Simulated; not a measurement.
The parent structure is Ta in the bcc (W type) structure (space group Im-3m, No. 229; a = 3.3206 Å; relaxed with 0.1 eV smearing). Axes: x, y, z lie along the cube axes.

Calculations: unnamed code, PBE, PAW, cutoff 420 eV, no spin-orbit coupling, earlier PAW set.

Base values:

The shortest interatomic distance is 2.876 Å.

Modification: the cell is compressed by 2.79 % along y with no lateral relaxation; the atoms relax in the strained cell.

What happens to the shortest interatomic distance, energy relative to the base and stress?

The shortest interatomic distance decreases by 0.0265 Å to 2.849 Å; the energy increases by 12 meV/atom; the stress (xx, yy, zz, yz, xz, xy; compression positive) amounts to (4.8, 7.9, 4.8, 0.0, 0.0, 0.0) GPa.

No phonon test of stability was made. All final runs are without spin polarisation.
